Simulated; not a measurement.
```
CELL_PARAMETERS angstrom
      4.21475     0.00000     0.00000
      0.00000     5.95575     0.00000
      0.00000     0.00000    16.07766
ATOMIC_POSITIONS crystal
  Ge 0.00000 0.99927 0.00162
  Ge 0.50000 0.24347 0.99881
  Ge 0.50000 0.49041 0.12588
  Ge 0.00000 0.73497 0.12451
  Ge 0.00000 0.99041 0.24969
  Ge 0.50000 0.23497 0.25106
  Ge 0.50000 0.49927 0.37395
  Ge 0.00000 0.74347 0.37676
  Ga 0.00000 0.00564 0.49938
  As 0.50000 0.25343 0.50124
  Ga 0.50000 0.51468 0.62505
  As 0.00000 0.75813 0.62642
  Ga 0.00000 0.01468 0.75052
  As 0.50000 0.25813 0.74915
  Ga 0.50000 0.50564 0.87618
  As 0.00000 0.75343 0.87433
```

These are PBE (plane waves to 420 eV, PAW) values and carry that method's errors. Spin–orbit coupling is left out; PBE gaps are too small against experiment. Its k-point mesh 7×5×2, Fermi–Dirac width 0.01 eV.

This cell holds two materials in layers. Name them, and give its gap.

A (110) superlattice of 4 layers of Ge and 4 of GaAs (both in the zinc blende type), in-plane lattice that of InP; the cell holds Ge8Ga4As4.
* **strain of bulk Ge held on this lattice, in plane and along the normal**: +3.46 and +3.37 %, then -1.22 %
* **strain of bulk GaAs held on this lattice, in plane and along the normal**: +3.74 and +3.66 %, then -1.51 %
* **PBE gap of the superlattice over the mesh and listed points off it**: closed, bands overlapping by 0.2 eV
